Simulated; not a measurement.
A 108-atom cell of extra hole seeded on O in anatase TiO2, charge +1, off equilibrium (a step of a relaxation). These are PBE, PAW (plane waves to 420 eV) values and carry that method's errors. Γ-point k-points, spin-polarised from a moment of 1 μB. The relaxation began from host sites, with small random moves.

```
108
Lattice="11.396 0.000 0.000 0.000 11.396 0.000 0.000 0.000 9.701" Properties=species:S:1:pos:R:3 pbc="T T T"
Ti    -0.012    -0.005    -0.081
Ti    -0.026     1.983     2.447
Ti     1.900    -0.009     7.276
Ti     1.841     1.908     4.862
O     -0.009    -0.040     1.965
O     -0.007     0.005     7.694
O     -0.008     1.947     0.380
O     -0.029     1.949     4.416
O      1.927     0.032     5.223
O      1.935     0.014     9.331
O      1.867     1.948     2.826
O      1.894     1.906     6.858
Ti    -0.005     3.792     0.003
Ti    -0.004     5.693     2.432
Ti     1.907     3.794     7.277
Ti     1.904     5.706     4.849
O     -0.043     3.837     2.025
O     -0.006     3.801     7.697
O     -0.006     5.694     0.421
O      0.005     5.704     4.440
O      1.899     3.801     5.258
O      1.895     3.806     9.283
O      1.898     5.701     2.833
O      1.907     5.702     6.862
Ti    -0.004     7.590     0.003
Ti    -0.011     9.326     2.408
Ti     1.891     7.601     7.275
Ti     1.951     9.513     4.876
O      0.055     7.595     2.033
O     -0.008     7.595     7.688
O     -0.044     9.457     0.424
O     -0.012     9.471     4.487
O      1.906     7.593     5.263
O      1.894     7.600     9.292
O      1.845     9.512     2.862
O      1.901     9.492     6.867
Ti     3.800    -0.005    -0.007
Ti     3.806     1.894     2.426
Ti     5.706    -0.004     7.273
Ti     5.697     1.892     4.846
O      3.842    -0.001     1.968
O      3.801     0.001     7.683
O      3.796     1.893     0.422
O      3.798     1.893     4.428
O      5.699     0.000     5.275
O      5.704     0.004     9.279
O      5.696     1.891     2.844
O      5.702     1.907     6.861
Ti     3.792     3.804     0.002
Ti     3.792     5.702     2.430
Ti     5.691     3.801     7.280
Ti     5.703     5.697     4.843
O      3.805     3.799     2.015
O      3.797     3.799     7.700
O      3.792     5.698     0.410
O      3.807     5.700     4.432
O      5.703     3.800     5.274
O      5.702     3.806     9.288
O      5.692     5.693     2.846
O      5.705     5.701     6.855
Ti     3.794     7.604     0.004
Ti     3.798     9.492     2.433
Ti     5.698     7.588     7.275
Ti     5.707     9.500     4.849
O      3.805     7.601     2.003
O      3.800     7.589     7.688
O      3.791     9.493     0.415
O      3.807     9.496     4.431
O      5.701     7.591     5.271
O      5.700     7.603     9.291
O      5.705     9.496     2.846
O      5.698     9.489     6.856
Ti     7.590     0.001     0.005
Ti     7.606     1.899     2.423
Ti     9.491     0.007     7.275
Ti     9.522     1.846     4.840
O      7.572    -0.042     1.975
O      7.602    -0.007     7.693
O      7.596     1.903     0.408
O      7.594     1.908     4.434
O      9.543     0.024     5.236
O      9.533    -0.032     9.321
O      9.474     1.873     2.792
O      9.501     1.905     6.854
Ti     7.589     3.801     0.000
Ti     7.597     5.689     2.423
Ti     9.503     3.801     7.269
Ti     9.502     5.705     4.847
O      7.597     3.808     2.011
O      7.602     3.806     7.695
O      7.598     5.691     0.410
O      7.589     5.699     4.434
O      9.489     3.798     5.263
O      9.504     3.803     9.280
O      9.496     5.706     2.846
O      9.493     5.703     6.866
Ti     7.604     7.593    -0.003
Ti     7.597     9.488     2.425
Ti     9.490     7.592     7.272
Ti     9.524     9.538     4.816
O      7.597     7.602     2.017
O      7.601     7.601     7.699
O      7.593     9.494     0.408
O      7.590     9.499     4.438
O      9.498     7.606     5.264
O      9.498     7.598     9.294
O      9.510     9.555     2.847
O      9.502     9.503     6.856
```

Which atoms (counted from 1) feel the largest forces, and how much energy is released by the end of this relaxation?


```json
[
 {"atom": "Ti26", "Fx": "0.13", "Fy": "2.73", "Fz": "0.71", "size (eV/Å)": "2.82"},
 {"atom": "Ti76", "Fx": "-1.10", "Fy": "1.13", "Fz": "0.40", "size (eV/Å)": "1.63"},
 {"atom": "Ti1", "Fx": "0.21", "Fy": "0.12", "Fz": "1.47", "size (eV/Å)": "1.49"},
 {"atom": "Ti2", "Fx": "0.36", "Fy": "-0.87", "Fz": "-1.01", "size (eV/Å)": "1.38"},
 {"atom": "O29", "Fx": "-0.19", "Fy": "-1.32", "Fz": "-0.18", "size (eV/Å)": "1.35"},
 {"atom": "Ti4", "Fx": "1.12", "Fy": "0.30", "Fz": "-0.19", "size (eV/Å)": "1.18"}
]
```
Relaxation lowers the energy by 0.79 eV. This comes mainly from undoing the random moves, and isn't a polaron's relaxation energy: in PBE the hole doesn't stay on the seeded O but ends spread over the O atoms of the cell.
